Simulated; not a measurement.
A structure of fluorite-type CoSi2 (0 0 1) on tetragonal ZrO2 (0 0 1) (film strained to the substrate, started from cuts of the bulks and a machine-learned relaxation; slabs Zr6O10 and Co4Si8, which can lie off the formulas) off equilibrium:

```
CELL_PARAMETERS angstrom
      3.62113     0.00114     0.00637
     -0.00010     3.61957    -0.15234
      0.04378    -2.37889    26.76572
ATOMIC_POSITIONS crystal
  Zr 0.46885 0.40199 0.03605
  Zr 0.97690 0.98863 0.13029
  O  0.97190 0.45123 0.08963
  O  0.47293 0.94040 0.07707
  Zr 0.47539 0.58047 0.22777
  Zr 0.97615 0.17391 0.32547
  O  0.97564 0.54798 0.18829
  O  0.97922 0.63703 0.28647
  O  0.47645 0.02979 0.17191
  O  0.48048 0.11910 0.26892
  Zr 0.47272 0.77098 0.42306
  Zr 0.95909 0.36144 0.51698
  O  0.97395 0.72745 0.38375
  O  0.96372 0.82620 0.47977
  O  0.47584 0.21043 0.36703
  O  0.46224 0.31204 0.46555
  Co 0.95001 0.61116 0.76392
  Co 0.45556 0.00041 0.65663
  Co 0.95246 0.81970 0.97548
  Co 0.44901 0.21958 0.87097
  Si 0.45110 0.55397 0.71105
  Si 0.95379 0.06021 0.71117
  Si 0.95887 0.94202 0.60443
  Si 0.46803 0.44641 0.60221
  Si 0.45226 0.77098 0.92536
  Si 0.94897 0.27223 0.92551
  Si 0.94959 0.16260 0.81782
  Si 0.44885 0.66858 0.81817
```

The numbers are results of PBE (plane waves to 420 eV, PAW), not measurements. Spin–orbit coupling is left out; the runs are not spin-polarised. Its k-point mesh 9×9×1, Fermi–Dirac width 0.05 eV.

**Question.** What forces act on the atoms (eV/Å, in the order given), and what is the pressure?

**Answer.** 
```csv
atom,Fx,Fy,Fz
Zr1,0.061,0.017,0.112
Zr2,0.001,0.031,-0.154
O3,0.007,-0.032,-0.069
O4,-0.058,-0.003,-0.009
Zr5,-0.019,-0.017,-0.072
Zr6,0.002,0.021,0.023
O7,0.069,-0.053,0.062
O8,0.017,-0.071,0.045
O9,-0.077,0.037,0.092
O10,-0.034,0.083,0.007
Zr11,0.003,0.008,0.054
Zr12,0.087,0.049,0.469
O13,-0.023,-0.003,0.015
O14,-0.053,-0.031,0.025
O15,-0.027,0.031,-0.082
O16,0.054,-0.034,-0.162
Co17,0.013,-0.022,0.153
Co18,0.043,0.003,0.344
Co19,-0.002,-0.015,-0.125
Co20,0.017,-0.021,0.176
Si21,0.054,0.074,-0.053
Si22,-0.028,-0.107,-0.155
Si23,0.063,0.135,-0.172
Si24,-0.190,-0.072,-0.333
Si25,0.010,0.003,0.081
Si26,-0.010,0.001,0.032
Si27,0.012,0.088,-0.108
Si28,0.011,-0.100,-0.197
```

Pressure: 1.87 GPa.
